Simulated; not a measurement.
Surface: Si(100) 2x1 dimer surface, one row of 4 dimers, 5 layers, bottom layer H-capped and fixed, every top atom capped by H; cell 7.7 x 15.3 Å; two neighbouring H replaced by SH; about 5 Å thick over the host's atoms, 24 atoms held; the lower dihydride is canted and the layers over it are shifted sideways by a few tenths of an Å, alike in all states. Computed with PBE-D3(BJ) (plane waves to 420 eV, PAW). Sampling: 2x1x1 k points. Some slab states were started with spin and the others were run without it. No spin-orbit coupling. Slab thickness, cell and mesh are as stated and are not converged limits. Energies are static: no zero-point or thermal part. Each state was relaxed from one prepared geometry.

End state of this step: SnMe4 exchanges a ligand with a surface S-H group and alkane forms. Atoms near the product:

```
atom    x (Å)   y (Å)   z (Å)
------  -----  ------  ------
Si(0)   1.675  15.974   7.604
Si(2)   4.079  15.968   7.603
H(28)   4.619  15.971   9.005
H(29)   1.136  15.971   9.007
Si(33)  1.674  12.131   7.615
Si(35)  4.079  12.120   7.609
H(60)   1.121  12.100   9.008
H(61)   4.637  12.096   8.998
H(63)   2.923  12.632  11.209
Sn(a0)  4.360   7.512  11.525
C(a1)   2.945  13.727  11.219
H(a2)   2.883  14.089  12.251
H(a3)   3.879  14.075  10.765
H(a4)   2.096  14.113  10.645
C(a5)   3.342   9.038  12.666
H(a6)   2.938   8.606  13.591
H(a7)   4.047   9.839  12.913
H(a8)   2.522   9.440  12.061
C(a9)   6.293   7.040  12.378
H(a10)  6.158   6.552  13.351
H(a11)  6.838   6.370  11.704
H(a12)  6.871   7.961  12.511
C(a13)  3.161   5.746  11.230
H(a14)  2.553   5.607  12.133
H(a15)  2.492   5.882  10.376
H(a16)  3.802   4.874  11.074
```

### Question
What energy does it take to move CH4 into the gas, one a cell, with the surface relaxed behind it, and what are its closest contacts before it leaves?

### Answer
0.14 eV. Its closest contacts to the rest of the cell: H(a4)...H(29) 2.66 Å, H(a3)...H(28) 2.69 Å, H(a3)...H(61) 2.76 Å.

Here SnMe4 is tetramethyltin.
